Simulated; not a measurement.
Starting structure for a constructed model of the (111)A surface of zinc-blende GaP, Ga-terminated, 2x2 Al adatom at H3 (bottom of the slab: 3 H on 4 bottom sites).

```yaml
crystal:
  lattice:
    - [7.78845, 0.00000, 0.00000]
    - [-3.89423, 6.74500, 0.00000]
    - [0.00000, 0.00000, 29.00000]
  atoms:
    - { symbol: P, position: [0.00000, 0.00000, 0.32666] }
    - { symbol: P, position: [0.50000, 0.00000, 0.32666] }
    - { symbol: P, position: [0.00000, 0.50000, 0.32666] }
    - { symbol: P, position: [0.50000, 0.50000, 0.32666] }
    - { symbol: Ga, position: [0.33333, 0.16667, 0.35407] }
    - { symbol: Ga, position: [0.83333, 0.16667, 0.35407] }
    - { symbol: Ga, position: [0.33333, 0.66667, 0.35407] }
    - { symbol: Ga, position: [0.83333, 0.66667, 0.35407] }
    - { symbol: P, position: [0.33333, 0.16667, 0.43630] }
    - { symbol: P, position: [0.83333, 0.16667, 0.43630] }
    - { symbol: P, position: [0.33333, 0.66667, 0.43630] }
    - { symbol: P, position: [0.83333, 0.66667, 0.43630] }
    - { symbol: Ga, position: [0.16667, 0.33333, 0.46371] }
    - { symbol: Ga, position: [0.66667, 0.33333, 0.46371] }
    - { symbol: Ga, position: [0.16667, 0.83333, 0.46371] }
    - { symbol: Ga, position: [0.66667, 0.83333, 0.46371] }
    - { symbol: P, position: [0.16667, 0.33333, 0.54594] }
    - { symbol: P, position: [0.66667, 0.33333, 0.54594] }
    - { symbol: P, position: [0.16667, 0.83333, 0.54594] }
    - { symbol: P, position: [0.66667, 0.83333, 0.54594] }
    - { symbol: Ga, position: [0.00000, 0.00000, 0.57335] }
    - { symbol: Ga, position: [0.50000, 0.00000, 0.57335] }
    - { symbol: Ga, position: [0.00000, 0.50000, 0.57335] }
    - { symbol: Ga, position: [0.50000, 0.50000, 0.57335] }
    - { symbol: P, position: [0.00000, 0.00000, 0.65558] }
    - { symbol: P, position: [0.50000, 0.00000, 0.65558] }
    - { symbol: P, position: [0.00000, 0.50000, 0.65558] }
    - { symbol: P, position: [0.50000, 0.50000, 0.65558] }
    - { symbol: Ga, position: [0.33333, 0.16667, 0.68299] }
    - { symbol: Ga, position: [0.83333, 0.16667, 0.68299] }
    - { symbol: Ga, position: [0.33333, 0.66667, 0.68299] }
    - { symbol: Ga, position: [0.83333, 0.66667, 0.68299] }
    - { symbol: H, position: [0.00000, 0.00000, 0.27700] }
    - { symbol: H, position: [0.50000, 0.00000, 0.27700] }
    - { symbol: H, position: [0.00000, 0.50000, 0.27700] }
    - { symbol: Al, position: [0.16667, 0.33333, 0.72300] }
```

Computed with PBE (plane waves to 420 eV, PAW).

Set-up: 36 atoms, 12.9 Å thick at the start with caps and adatoms (thin: gaps and levels are the slab's own); mesh 3x3x1; 0.025 eV smearing; dipole correction on; 8 atoms held, the rest relaxed; start symmetry kept, larger cells not searched; no spin, no spin-orbit, no U. Held atoms (counted from 1): 9, 10, 11, 12, 13, 14, 15, 16.

### Question
Which atoms move most when this structure relaxes, how far, and what energy is gained?

### Answer
the energy falls by 1.52 eV. In PBE it lies 0.04 eV a 1x1 cell over the lowest computed structure of the same composition (2x2 Al adatom at T4). Moves over a fifth of the largest (Å, atoms counted from 1):

```
atom     Δx     Δy     Δz
----  -----  -----  -----
Ga32   0.00   0.00  -0.59
Al36   0.00   0.00   0.43
P4     0.00   0.00  -0.29
P26    0.00   0.00   0.25
Ga29  -0.02   0.02   0.23
Ga30   0.03   0.02   0.23
Ga31   0.00  -0.03   0.23
Ga5    0.00   0.16   0.00
Ga7    0.14  -0.08   0.00
Ga8   -0.14  -0.08  -0.01
H33   -0.02   0.01   0.15
H34    0.02   0.01   0.15
H35    0.00  -0.02   0.15
Ga22   0.00   0.00   0.15
P1     0.02  -0.01   0.14
P2    -0.02  -0.01   0.14
P3     0.00   0.02   0.14
```

Path of the relaxation:

```csv
step,E − E_final (eV)
1,1.516
2,0.585
3,0.200
4,0.012
5,0.000
6,0.000
```
